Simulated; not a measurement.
L1₀ (CuAu-type) NiPt (model structure) was calculated with r²SCAN (plane waves, PAW).

Run with plane-wave cutoff 500 eV, 20×20×16 k mesh (along the axes of the cell as run), Fermi–Dirac smearing 0.1 eV, spin-polarised with parallel moments, scalar-relativistic PAW data made under PBE.

Cell (relaxed at this level):

```cif
data_NiPt
_chemical_formula_sum 'Ni1 Pt1'
_space_group_name_H-M_alt 'P4/mmm'
_space_group_IT_number 123
_space_group_name_Hall '-P 4 2'
_cell_length_a 2.70799
_cell_length_b 2.70799
_cell_length_c 3.57957
_cell_angle_alpha 90.000
_cell_angle_beta 90.000
_cell_angle_gamma 90.000
loop_
_atom_site_label
_atom_site_type_symbol
_atom_site_symmetry_multiplicity
_atom_site_Wyckoff_symbol
_atom_site_fract_x
_atom_site_fract_y
_atom_site_fract_z
_atom_site_occupancy
Ni1 Ni 1 a 0.00000 0.00000 0.00000 1
Pt1 Pt 1 d 0.50000 0.50000 0.50000 1
```

Problem. Estimate the magnetic moment (largest site, within a sphere) that the calculation returns.

Solution. 
magnetic moment (largest site, within a sphere): 0.97 μB

The run finds no gap.

Note: the magnetic order was assumed, not searched for or taken from measurement; the cell keeps the symmetry of its start, so it can be a saddle point.

Moments are spin moments.

Spin–orbit coupling is not included.

A model structure was made by putting elements into a prototype or built by hand; it is no filed structure, need not be a known phase, and can be a saddle point held by its symmetry.

The program is a code for electronic structure.
